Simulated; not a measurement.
Start from WSe₂ in the 2H-MoS2 type structure (space group P6_3/mmc, No. 194; layered, stacked along the Cartesian z axis).

```xyz
6
Lattice="3.2790 0.0000 0.0000 -1.6395 2.8397 0.0000 0.0000 0.0000 12.7858" Properties=species:S:1:pos:R:3 pbc="T T T"
W      0.0000     1.8931     3.1965
W      1.6395     0.9466     9.5894
Se     0.0000     1.8931     7.9051
Se     1.6395     0.9466     1.5122
Se     1.6395     0.9466     4.8807
Se     0.0000     1.8931    11.2736
```

Cartesian axes are those of the cell as printed.

Method: PBE-D3(BJ) (plane waves to 420 eV, PAW, scalar-relativistic without spin-orbit coupling), earlier PAW set.

Strains are applied to the cell and any free atomic positions relax.

One change was made to it. Results:

The smallest direct gap increases by 0.078 eV, from 1.57 eV to 1.64 eV; the largest internal atomic displacement comes out as 0.018 Å.

### Question
What was done to the base?
A) uniaxial strain ε_yy = −4.99 %
B) isotropic strain +2.61 %
C) isotropic strain −0.70 %

### Answer
C, isotropic strain −0.70 %. For comparison, the smallest direct gap in the other runs: uniaxial strain ε_yy = −4.99 % gives 1.52 eV; isotropic strain +2.61 % gives 1.30 eV.

With W present, leaving out spin-orbit coupling can change the band edges. No phonon test of stability was made.

The program is a first-principles code.
